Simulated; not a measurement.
```
CdIn2O4
1.0
    0.00000     4.59533     4.59533
    4.59533     0.00000     4.59533
    4.59533     4.59533     0.00000
In Cd O
4 2 8
Cartesian
  1.14883   1.14883   1.14883
  1.14883   3.44650   3.44650
  3.44650   1.14883   3.44650
  3.44650   3.44650   1.14883
  6.89300   6.89300   6.89300
  4.59533   4.59533   4.59533
  3.32946   3.32946   3.32946
  3.32946   5.86120   5.86120
  5.86120   3.32946   5.86120
  5.86120   5.86120   3.32946
  8.15887   8.15887   8.15887
  8.15887   5.62713   5.62713
  5.62713   8.15887   5.62713
  5.62713   5.62713   8.15887
```

The cell was generated from a structure type, relaxed within its symmetry, and need not be the phase found at ambient conditions. The program warned that the k mesh resolves the field response, and so the dipole term of the phonons, only roughly. Unless called populations, κ holds the coherence term between modes besides the Boltzmann populations.

Question: Estimate the lattice thermal conductivity at 500 K from a three-phonon Boltzmann calculation with natural isotopes, PBEsol density-functional theory (plane waves, PAW) (third-order constants from a 112-atom supercell out to 5.0 Å, harmonic mesh 4×4×4, k mesh 4×4×4, scattering mesh 11×11×11).

Answer: κ = 7.3 W/(m K). Supercell, cutoff and meshes were set by a common rule and not converged for this crystal in particular.

The PAW data sets were generated under PBE and serve the other functionals too.

The program is a first-principles code.
